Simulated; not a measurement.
# Worked example: self-consistent single point of TiAl (P1, 2 atoms in the cell) in the unnamed code

Method: PBE, PAW files (plane waves; the unnamed code).

Input as run:

Unnamed-code input:
```yaml
# TiAl
crystal:
  lattice:
    - [2.830000, 0.000000, 0.000000]
    - [0.000000, 2.830000, 0.000000]
    - [0.000000, 0.000000, 4.070000]
  atoms:
    - { symbol: Ti, position_ang: [0.010519, -0.043497, 0.048238] }
    - { symbol: Al, position_ang: [1.404481, 1.458497, 1.986762] }
kpoints:
  mp_grid: { grid: [8, 8, 6] }
hamiltonian:
  xc: pbe
  pseudopotentials: { paw: { folder: ./paw }, kind: paw }
scf:
  occupations: { method: fermi_dirac, width: 0.136 eV }
output:
  forces: true
  eigenvalues: true
  stress: true
```

Output (repeated stretches shortened):

```
WARN basis.ecutwfc = 420 eV, the default
Pseudopotentials: kind: paw
Pseudopotential: Ti, paw, valence charge 12
Pseudopotential: Al, paw, valence charge 3
Crystal: 2 atoms, lattice volume = 32.596 Å³
Basis set: ecut = 420 eV, 657 PW (Γ), exchange–correlation on 40×40×60 points (8 copies of the dense FFT grid, shifted against one another)
Bands: 12, of which v1, the nominal top of the filled ones, is band 8 counted from 1 (7 counted from 0)
Symmetry: 1 space group operations
Space group: P1 (ITA 1), of the structure as read, at distance tolerance 3.2e-5 Å
k-points: 196 of 384 (time reversal used)
Initial density: superposition of atomic densities (chi_scale 0.1, normalization cell, long waves kept (reshape's long-wave potential 0.00 eV rms))
Initial wavefunctions: pseudopotential atomic-orbital guess
Eigensolver: davidson
Functional: x = pbe(κ = 0.804, μ = 0.2195149727645171), c = pbe(β = 0.06672455060314922)
SCF iter   1: F=—  HF=-3038.215391 eV  |F-HF|=—  |Δ(HF+E_count)|=         —  Δρ=4.22e-2  dr2=6.12e-1  ethr=3.10e-3  ⟨swp⟩=4.9  Hψ=11740  notcnv=0
all-band conjugate gradients solve this SCF's bands
preconditioner: auto → none
SCF iter   2: F=—  HF=-3038.076117 eV  |F-HF|=—  |Δ(HF+E_count)|=   1.39e-1  Δρ=2.30e-2  dr2=2.18e-1  ethr=3.10e-3  ⟨swp⟩=2.0  Hψ=4610  notcnv=0
SCF iter   3: F=—  HF=-3037.993413 eV  |F-HF|=—  |Δ(HF+E_count)|=   8.27e-2  Δρ=3.41e-3  dr2=7.97e-3  ethr=1.45e-3  ⟨swp⟩=2.0  Hψ=3956  notcnv=0
SCF iter   4: F=—  HF=-3037.991584 eV  |F-HF|=—  |Δ(HF+E_count)|=   1.83e-3  Δρ=1.28e-3  dr2=1.36e-3  ethr=5.31e-5  ⟨swp⟩=1.9  Hψ=3584  notcnv=0
SCF iter   5: F=—  HF=-3037.991224 eV  |F-HF|=—  |Δ(HF+E_count)|=   3.60e-4  Δρ=4.47e-4  dr2=1.16e-4  ethr=9.08e-6  ⟨swp⟩=2.0  Hψ=3032  notcnv=0
SCF iter   6: F=—  HF=-3037.991186 eV  |F-HF|=—  |Δ(HF+E_count)|=   3.74e-5  Δρ=9.12e-5  dr2=3.40e-6  ethr=7.72e-7  ⟨swp⟩=2.4  Hψ=3178  notcnv=0
SCF iter   7: F=—  HF=-3037.991189 eV  |F-HF|=—  |Δ(HF+E_count)|=   2.38e-6  Δρ=1.82e-5  dr2=1.07e-7  ethr=2.27e-8  ⟨swp⟩=2.1  Hψ=3135  notcnv=0
SCF iter   8: F=-3037.991189 eV  HF=-3037.991189 eV  |F-HF|=2.46e-10  |Δ(HF+E_count)|=   9.00e-9  Δρ=1.99e-6  dr2=1.03e-9  ethr=6.67e-10  ⟨swp⟩=4.5  Hψ=8378  notcnv=0
SCF 1 converged in 8 iterations: F = -3037.991189 eV  dr2 = 1.03e-9
SCF converged after 8 iterations
Free energy (F): -3037.991189 eV
Harris-Foulkes:  -3037.991189 eV  (|F-HF|=2.46e-10)
Internal energy: -3037.881229 eV  (E = F + TS)
E sigma→0 (E₀):  -3037.936209 eV
Entropy (-TS):   -0.109960 eV (-54.980 meV/atom)
Fermi energy:    10.868661 eV
--- Per-component energies (eV) ---
  E_band       = -166.385085
  E_kinetic    = 304.407288
  E_local      = -1139.646885  (includes V_loc(G=0)·N_el)
  E_nonlocal   = 71.458381
  E_hartree    = 475.056145
  E_xc         = -154.252467
  E_vxc        = -175.165669  (∫ρ·V_xc dr)
  E_paw        = -1511.951993  (= ΣΔE_a)
  E_vpaw       = -177.550205  (= ΣTr[D̂ρ^β])
  E_aug_tail   = -0.000078  (compensation charges beyond the density's cutoff)
  E_ewald      = -1082.951620
  E_smearing   = -0.109960  (= −TS)
  E_closure    = 0.000000  (closes the sum)
  Σ components = -3037.991189   (vs F -3037.991189, Δ=0.00e0)
--- Forces (eV/Å), atoms counted from 1 ---
  atom   1  Ti    -0.09433240     0.38512170    -0.56891199
  atom   2  Al     0.09433137    -0.38511783     0.56890208
  max |Σ_I F_I| component: 9.91e-6 eV/Å
--- Stress (GPa, compression-positive) ---
        0.398422      -0.059567       0.165325
       -0.059567       0.275815      -0.674091
        0.165325      -0.674091       0.340147
  P = ⅓ Tr σ = 0.3381 GPa (3.381 kbar)
  The stress holds the Pulay correction. Without it, at fixed plane waves, as pw.x and ABINIT print it: P = 0.2956 GPa
--- Band table (eV; the first three rows and the last of 196) ---
  k-point 0: bands = ["-45.7339", "-22.1236", "-21.7152", "-21.7151", "1.8674", "8.9869", "10.0068", "10.5589", "13.0042", "13.0142", "14.1299", "17.0048"]
  k-point 1: bands = ["-45.7337", "-22.1278", "-21.7150", "-21.7149", "2.1177", "8.0343", "10.0471", "10.9663", "12.9080", "12.9162", "14.1332", "17.8158"]
  k-point 2: bands = ["-45.7334", "-22.1363", "-21.7148", "-21.7147", "2.7870", "6.4986", "10.1307", "11.3712", "12.7320", "12.7383", "14.1399", "19.0165"]
  k-point 195: bands = ["-45.6218", "-22.1148", "-22.1145", "-22.0251", "8.3401", "8.6099", "8.6188", "12.5948", "12.9554", "13.6071", "14.9793", "15.0047"]
```

The run converged in 8 iterations.

The starting cell has typed, rounded lattice constants, without a prior relaxation at this level. Its atoms were displaced at random from the sites of space group no. 123. Spin polarisation is off. The unnamed code's pressure includes its estimate of the finite-basis (Pulay) stress.
